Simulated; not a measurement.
**YN: energy against strain**

YN (rock salt, Fm-3m, 14.759 Å³/atom at rest, cube axes along x, y and z) under a strain ε along a cube axis (axis z), the other axes held. PBE in a plane-wave DFT program (PAW, default set), 420 eV, 12×12×12 Γ-centred mesh, Fermi-Dirac smearing 0.05 eV; ions are relaxed within the symmetry of each cell.

Here s stands for strain and y for E less E0.

| strain (%) | E less E0 (meV/atom) |
|---|---|
| -3.00 | ? |
| -1.50 | 3.48 |
| -1.00 | 1.52 |
| -0.50 | 0.38 |
| 0.00 | 0.00 |
| 0.50 | 0.35 |
| 1.00 | 1.39 |
| 1.50 | 3.06 |

Q: Using a parabola, estimate the missing y at s = -3.00 from the other rows, showing the fit.

A: Least squares gives y = 0.001 - 0.1107·s + 1.4529·s². Residuals (row less fit): 0.044, -0.045, -0.040, -0.001, 0.041, 0.047, -0.044; standard error 0.053 (degrees of freedom: 4). Twice the quadratic coefficient over the volume, 2 × 1.4529 meV × 10⁴ × 0.1602 / 14.759 Å³, is the elastic constant C11 = 315 ± 5 GPa. At the withheld row, y = 0.001 - 0.1107 × (-3.0) + 1.4529 × (-3.0)² = 13.409 meV/atom. The calculation gives 14.78 meV/atom, 1.371 meV/atom above the prediction (9.3 % of the range of y in the table). The row lies outside the fitted rows, so this is an extrapolation. From the scatter of the fitted rows alone, a prediction at this place has a standard error of 0.203 meV/atom, so the miss is 6.8 times that.

One order more, fitted to all 13 runs of the series, follows each within 0.01, so the miss is the next term of a smooth law. This level leaves no gap over 0.05 eV at strain -3.00, where the mesh may be coarse. Rows are the converged runs of the series near zero and its far end; series whose fitted rows scatter by over a few per cent of the range, as at a crossing or softening among them, aren't shown in this form. Most that stay on the fit to the last digits aren't either.
